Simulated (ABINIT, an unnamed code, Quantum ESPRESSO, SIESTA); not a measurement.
# Code comparison for BaF₂ (Fm-3m, 3 atoms in the cell)

Self-consistent single point.

```
CELL_PARAMETERS angstrom
      0.00000     3.03660     3.03660
      3.03660     0.00000     3.03660
      3.03660     3.03660     0.00000
ATOMIC_POSITIONS crystal
  Ba 0.00000 0.00000 0.00000
  F  0.25000 0.25000 0.25000
  F  0.75000 0.75000 0.75000
```

Shared settings, as the unnamed code writes them: kpoints.mp_grid.grid = 1 1 1; scf.occupations.method = fermi_dirac; scf.occupations.width = 0.0037 Ry. Potentials and cutoffs stand in the table.

| code | model | pressure (GPa) | cutoff |
|---|---|---|---|
| unnamed code | PBE, PAW files | -6.59 | 30.9 Ry |
| Quantum ESPRESSO | PBE, PSlibrary PAW (PBE) pseudopotentials | -5.71 | 55 Ry |
| ABINIT | PBE, norm-conserving pseudopotentials (PseudoDojo nc-sr-05 PBE standard) | -6.28 | 42 Ha |
| SIESTA | GGA PBE, numerical atomic orbitals TZP, PseudoDojo PBE standard norm-conserving potentials (rewritten from UPF to PSML) | -9.79 | grid 350 Ry |

The spread over the programs that give each value: pressure within 4.08 GPa.

SIESTA uses small atom-centred bases, whose incompleteness enters pressures, forces and empty levels differently from a plane-wave cutoff. The unnamed code's pressure is given at a fixed set of plane waves, as the other plane-wave codes print theirs; with its correction for the finite basis it is -6.23 GPa (the shift of 0.36 GPa shows how far the cutoff is from converged). In the pressure, SIESTA (by 3.51) lies more than 1 GPa from the median of the plane-wave programs. This gap belongs to the single k-point: on the 8 8 8 mesh SIESTA's pressure lies within the plane-wave programs' range, so the basis alone doesn't explain it.

On the base mesh (8 8 8) the same programs gave: the unnamed code pressure 5.31 GPa, gap on the mesh 7.103 eV; Quantum ESPRESSO pressure 5.88 GPa; ABINIT pressure 5.34 GPa; SIESTA pressure 5.74 GPa.

The single k-point (Γ) even gives the pressure the wrong sign: the table's values are far from converged in the mesh and only compare the programs at equal settings.

The starting cell comes from a database of computed structures (which also holds hypothetical and non-ambient phases and stackings), without a prior relaxation at this level. Its lattice was rescaled by a random factor within 2.5 % of one.

Left out of this page: GPAW and Elk (not drawn, or without a comparable value).

Keys are those of the unnamed code.
